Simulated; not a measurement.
**HfO2: response to strain**

The parent structure is HfO₂ in the fluorite structure (space group Fm-3m, No. 225; a = 5.098 Å). Axes: x, y, z lie along the cube axes.

Strains are applied to the cell and any free atomic positions relax.

Levels (PAW, earlier PAW set): PBE (420 eV, no SOC); r2SCAN (500 eV, no spin-orbit coupling); HSE06 (420 eV, without spin-orbit coupling); PBE+SOC (600 eV, noncollinear with spin-orbit coupling).

Band gaps by level, all at the geometries relaxed with PBE:

```json
[
 {"case": "base", "PBE": "3.75 eV", "r2SCAN": "4.24 eV", "HSE06": "5.34 eV", "PBE+SOC": "3.75 eV"},
 {"case": "isotropic strain −0.94 %", "PBE": "3.82 eV", "r2SCAN": "4.32 eV", "HSE06": "5.43 eV", "PBE+SOC": "3.82 eV"},
 {"case": "uniaxial strain ε_yy = +4.10 %", "PBE": "3.32 eV", "r2SCAN": "3.82 eV", "HSE06": "4.94 eV", "PBE+SOC": "3.33 eV"}
]
```

Single points use the geometry relaxed with PBE. HSE06 gaps are upper bounds (no full band path). Differences between runs with and without spin-orbit coupling are approximate. Spin-orbit coupling barely changes the PBE gaps here. Whether these cells are dynamically stable was not tested. This is not the structure that HfO2 has at room temperature and ambient pressure.
